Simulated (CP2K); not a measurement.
Input and output of a self-consistent single point for Ba2HfS4 (P1, 7 atoms in the cell) (CP2K).

Method of the run: PBEsol, GPW, DZVP-MOLOPT-SR-GTH basis, GTH-PBE potentials (GTH_POTENTIALS) in CP2K.

The change in words: atoms moved at random. Reference geometry:
```xyz
7
Lattice="8.5575 0.0000 0.0000 5.7675 6.3220 0.0000 -7.1625 -3.1610 3.4552" Properties=species:S:1:pos:R:3 pbc="T T T"
Ba     5.1255     2.2620     0.0000
Ba     9.1995     4.0600     0.0000
Hf     0.0000     0.0000     0.0000
S      0.6975    -1.5805     1.7276
S     -0.6975     1.5805     1.7276
S     12.0135     5.3019     0.0000
S      2.3115     1.0201     0.0000
```

Reference input (self-consistent single point, DFT PBEsol, GPW, DZVP-MOLOPT-SR-GTH basis, GTH-PBE potentials (GTH_POTENTIALS)): CUTOFF = 500 Ry; REL_CUTOFF = 50 Ry; KPOINTS/SCHEME = MONKHORST-PACK 5 5 5; XC_FUNCTIONAL = PBE:PBESOL; Ba/BASIS_SET = DZVP-MOLOPT-SR-GTH; Ba/POTENTIAL = GTH-PBE-q10; Hf/BASIS_SET = DZVP-MOLOPT-SR-GTH; Hf/POTENTIAL = GTH-PBE-q12; S/BASIS_SET = DZVP-MOLOPT-SR-GTH; S/POTENTIAL = GTH-PBE-q6; METHOD = GPW; EPS_DEFAULT = 1e-10. This run's input differs from it in these lines:

```diff
@@ -68,9 +68,9 @@
     &COORD
-      Ba       5.12548500     2.26201768     0.00000000
-      Ba       9.19951500     4.05999932     0.00000000
-      Hf       0.00000000     0.00000000     0.00000000
-      S        0.69752000    -1.58050400     1.72757850
-      S       -0.69752000     1.58050450     1.72757850
-      S       12.01351800     5.30189634     0.00000000
-      S        2.31148200     1.02012066     0.00000000
+      Ba       5.04459339     2.29162053     0.00466792
+      Ba       9.30170854     4.06065997    -0.00051482
+      Hf       0.01069108    -0.01922209     0.00106764
+      S        0.76173609    -1.63578687     1.74981935
+      S       -0.72511436     1.68342060     1.65266379
+      S       12.04083362     5.29553638    -0.04625764
+      S        2.21555881     0.96780915     0.09371422
     &END COORD
```

Output (repeated stretches shortened):

```
 SCF WAVEFUNCTION OPTIMIZATION

  Step     Update method      Time    Convergence         Total energy    Change
     1 NoMix/Diag. 0.30E+00      -     1.82424744      -141.8263757197 -1.42E+02
     2 Broy./Diag. 0.30E+00      -     0.07553438      -140.9686700188  8.58E-01
     3 Broy./Diag. 0.30E+00      -     0.14342711      -141.2068474812 -2.38E-01
     4 Broy./Diag. 0.30E+00      -     0.02395207      -141.3997718278 -1.93E-01
     5 Broy./Diag. 0.30E+00      -     0.02063097      -141.2063084997  1.93E-01
     6 Broy./Diag. 0.30E+00      -     0.00271222      -141.2081653884 -1.86E-03
   [... 10 lines left out ...]
    17 Broy./Diag. 0.30E+00      -     0.00000068      -141.2430970486  2.60E-06
    18 Broy./Diag. 0.30E+00      -     0.00000011      -141.2430970884 -3.99E-08
    19 Broy./Diag. 0.30E+00      -     0.00000024      -141.2430967814  3.07E-07
    20 Broy./Diag. 0.30E+00      -     0.00000003      -141.2430970537 -2.72E-07
  *** SCF run converged in    20 steps ***

  Overlap energy of the core charge distribution:               0.00000000476396
  Self energy of the core charge distribution:               -273.73642757317066
  Core Hamiltonian energy:                                     57.69289941178523
  Hartree energy:                                              97.30128578923211
  Exchange-correlation energy:                                -22.50085468628671

  Total energy:                                              -141.24309705367605

                     Mulliken Population Analysis

 #  Atom  Element  Kind  Atomic population                           Net charge
       1     Ba       1          8.962432                              1.037568
       2     Ba       1          8.974296                              1.025704
   [... lines left out ...]

 STRESS| Analytical stress tensor [bar]
 STRESS|                        x                   y                   z
 STRESS|      x        2.86567294969E+04   1.06107815550E+04  -3.00816928564E+03
 STRESS|      y        1.06107815550E+04   1.24094100670E+04  -2.49520930403E+03
 STRESS|      z       -3.00816928564E+03  -2.49520930403E+03   6.76341291131E+03
 STRESS| 1/3 Trace                                             1.59431841584E+04
```

The run converged in 20 iterations. Against the reference run the free energy rises by 32.5 meV/atom, the pressure goes from 0.63 to 1.59 GPa, the largest force goes from 0.078 to 1.530 eV/Å and the gap on the mesh goes from 0.910 to 1.204 eV.

The starting cell comes from a database of computed structures (which also holds hypothetical and non-ambient phases and stackings), without a prior relaxation at this level. Its lattice was rescaled by a random factor within 2.5 % of one. For this run, on top of that: atoms moved at random. Spin-orbit coupling is off. Values carry the incompleteness of an atom-centred basis. The potentials were made for another functional than the one used. Forces in this geometry exceed 1 eV/Å.

Cost on one core of a shared machine: roughly 4 min.
